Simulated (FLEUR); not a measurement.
# Several settings converged on MoSi2 (I4mm, 3 atoms in the cell)

```xyz
3
Lattice="-1.5970 1.5970 3.9054 1.5970 -1.5970 3.9054 1.5970 1.5970 -3.9054" Properties=species:S:1:pos:R:3 pbc="T T T"
Si     0.0000     0.0000     5.2441
Si     0.0000     0.0000     2.6166
Mo     0.0000     0.0000     0.0000
```

Base method: FLEUR with PBE, all-electron FLAPW (FLEUR), scalar-relativistic valence.

Base settings: Kmax = 4.6 1/bohr; GmaxXC = 18.4 1/bohr; xcFunctional = pbe; jspins = 1; l_soc = F; mode = hist; fermiSmearingEnergy = 0.00367493 Htr; mesh (inpgen div1-3) = 5 5 5; inpgen gamma flag = false; Gmax = 18.4 1/bohr.

Core times come from one kind of shared machine, to one figure; runs under 30 s give none.

**The basis cutoff**

Moved along: Gmax, GmaxXC.

The second cell is the first with its lattice scaled by 0.98.

The mesh stays at the base's, so the ladder's end is converged at best in this setting alone.

Only quantities that move along the ladder and can be compared are tabulated.

| Kmax | free energy less the last step's (meV/atom) | energy of the compressed cell less the first (meV/atom) | largest difference of a force vector from the last step's (eV/Å) |
|---|---|---|---|
| 2.72 1/bohr | 232.59 | 78.75 | 0.066 |
| 2.91 1/bohr | 102.15 | 61.66 | 0.040 |
| 3.09 1/bohr | 48.51 | 61.28 | 0.027 |
| 3.41 1/bohr | 15.92 | 60.40 | 0.012 |
| 3.85 1/bohr | 4.01 | 59.80 | 0.004 |
| 4.36 1/bohr | 0.89 | 59.68 | 0.001 |
| 4.6 1/bohr | 0.43 | 59.63 | 0.001 |
| 5.04 1/bohr | 0.10 | 59.59 | 0.000 |
| 5.34 1/bohr | 0.00 | 59.58 | 0.000 |

Coarsest Kmax that holds the forces within 0.01 eV/Å of the last step, with all finer ones: 3.85 1/bohr; the step before is off by 0.012 eV/Å.

Coarsest Kmax that holds the free energy within 0.5 meV/atom of the last step, with all finer ones: 4.6 1/bohr; the step before is off by 0.89 meV/atom.

Coarsest Kmax that holds the energy of the compressed cell less the first within 0.5 meV/atom of the last step, with all finer ones: 3.85 1/bohr; the step before is off by 0.82 meV/atom.

The energy difference between the two cells stays within 1 meV/atom of the last step's from 3.41 1/bohr on, the total only from 4.36 1/bohr on: much of the error is common to both cells and cancels.

**The density cutoff**

Moved along: GmaxXC.

The mesh stays at the base's, so the ladder's end is converged at best in this setting alone.

Only quantities that move along the ladder and can be compared are tabulated.

```csv
Gmax,free energy less the last step's (meV/atom),core time / last (rough)
9.2 1/bohr,-2.33,1
10.3 1/bohr,-0.05,0.6
11.3 1/bohr,0.32,1
13 1/bohr,-0.08,0.9
14.5 1/bohr,0.01,1
15.9 1/bohr,-0.02,0.9
18.4 1/bohr,0.00,1
```

Coarsest Gmax that holds the free energy within 2 meV/atom of the last step, with all finer ones: 10.3 1/bohr; the step before is off by 2.3 meV/atom.

On the base run: the starting cell has typed, rounded lattice constants, without a prior relaxation at this level. Its lattice was rescaled by up to half a per cent. One atom was moved a little off its site on purpose. Spin polarisation is off. Values depend on the basis (sphere radii, cutoffs, local orbitals), which need not be converged.
